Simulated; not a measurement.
For BaS3 (P-42₁m, No. 113), PBEsol+SOC (plane waves, PAW) gives:

| Quantity | Value |
|---|---|
| lattice parameter a | 6.792 Å |
| lattice parameter c | 4.100 Å |
| band gap at the measured cell | 1.33 eV |

What does HSE06 (PAW) give for the same quantities?


- lattice constant a: 6.912 Å (grows by 1.8 %)
- lattice parameter c: 4.209 Å (increases by 2.7 %)
- band gap at the measured cell: 2.48 eV (increases by 1.15 eV)

Changes are worked out from the printed values.

Unless a cell is named, each level is at its own relaxed cell (PBEsol+SOC 23.64, HSE06 25.14 Å³/atom).

Levels without +SOC have no spin–orbit coupling; where heavier elements are present it shifts gaps, mostly down, and can invert bands. Density-functional gaps are differences of (generalised) Kohn–Sham levels.

The program's density-functional and Hartree–Fock values are scalar-relativistic unless marked +SOC, with PAW data made under PBE.
